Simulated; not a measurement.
# Cu interstitial (an ordered model of crystalline InGaZnO4 (ordered Ga and Zn layers) host)

These are PBE, PAW (plane waves to 420 eV) values and carry that method's errors. A supercell of 189 sites (3×3×1 repeats of a cell of 21 atoms) was used; the energies come from a 2×2×1 Γ-centred sampling of its zone. Site at the start: void with 3O nearest, no. 1. Charged cells carry a point-charge image correction with potential alignment at far atoms. Dielectric constants: PBE linear response of the host. Host gap at this level: 1.11 eV. These values are not converged in cell size to better than tenths of an eV. The semilocal functional narrows the gap, so deep levels can fall outside it. Spin–orbit coupling is left out, and no Hubbard U is applied. Each state is the lowest found from its start.

The name describes the start; the neighbours show where the atoms ended.

Charges with a result: +1, 0, −1. Others weren't obtained, and one of them could lie lower, also by skipping a charge.

| charge | moment (μB) | point group | largest move off a lattice site (Å) | neighbours of the last Cu atom of the defect at the end (Å) | image correction with alignment (eV) |
|---|---|---|---|---|---|
| +1 | not spin-polarised | Cs | 0.63 | O 1.87, O 1.87, O 2.28, In 2.44, Zn 2.54, Zn 2.54 | 0.17 |
| 0* | quenched | Cs | 0.62 | O 1.88, O 1.88, O 2.27, In 2.44, Zn 2.52, Zn 2.52 | – |
| −1* | not spin-polarised | Cs | 0.61 | O 1.89, O 1.89, O 2.25, In 2.44, Zn 2.51, Zn 2.51 | – |

* At this level the carrier isn't localised at the defect: at charge 0 electrons occupy the conduction band; at charge −1 electrons occupy the conduction band. Such a state is shallow or no state of the defect, and this cell gives it no level.

Point groups are those of the whole cell at tolerances of 0.03 and 0.1 Å ("near" where only the looser one holds); none is given for unsettled states.

Starting moments that weren't kept: charge 0 began with 1 μB and ended with 0.0.

Flagged in the runs: a doubtful potential alignment, a host whose relaxation on this sampling wasn't shown to rest.
